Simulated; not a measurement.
For zinc-blende BaO (model structure), PBE (PAW) gives:

- lattice parameter a: 5.952 Å
- formation enthalpy: -2.483 eV/atom

Task: What does HSE06 (plane waves, PAW) give for the same quantities?

Result: 
- lattice constant a: 5.913 Å (drops by 0.7 %)
- formation enthalpy: -2.503 eV/atom (moves by -0.020 eV/atom)

Changes are worked out from the printed values.

Unless a cell is named, each level is at its own relaxed cell (PBE 26.36, HSE06 25.84 Å³/atom).

Caveats: exact exchange on metals is sensitive to the k mesh and can open a false gap (HSE06). The program's density-functional and Hartree–Fock values are scalar-relativistic unless marked +SOC, with PAW data made under PBE.

A model structure was made by putting elements into a prototype or built by hand; it is no filed structure, need not be a known phase, and can be a saddle point held by its symmetry.
